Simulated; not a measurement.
Defect: O vacancy in wurtzite BeO, charge state +2. Method: PBE, PAW (plane waves to 420 eV).

Settings: 72 host sites, the relaxed PBE lattice, the Γ point alone, smearing 0.01 eV, spin-restricted, no image-charge correction. Energies are static. The charge state is imposed; whether it is stable for some Fermi level was not computed. Forms of the defect that were not tried may lie lower.

Barriers: single points on a 2×2×2 k-point mesh shifted by half a step along c at the bands' geometries (they differ from the bands' own by up to 0.14 eV, and are uncertain by about as much).

A. one O atom jumps into the vacancy from a nearby O site; the atom moves 2.68 Å along (-0.99, -0.99, 0.00) of the unit cell; the moving atom starts with neighbours Be at 1.56, 2 Be at 1.66, Be at 1.70 Å and ends with Be at 1.56, 2 Be at 1.66, Be at 1.70 Å; saddle order not checked, on a symmetry element.
B. one O atom jumps into the vacancy from a nearby O site; the atom moves 2.71 Å along (0.33, -0.33, 0.50) of the unit cell; the moving atom starts with neighbours Be at 1.57, 2 Be at 1.66, Be at 1.71 Å and ends with Be at 1.57, Be at 1.65, 2 Be at 1.70 Å; saddle order not checked, on a symmetry element.

A band can be held on a symmetry element, so unchecked saddle points there may be too high.

Order them by forward barrier (lowest first) at the level PBE, PAW.

B (2.16 eV), A (2.60 eV)
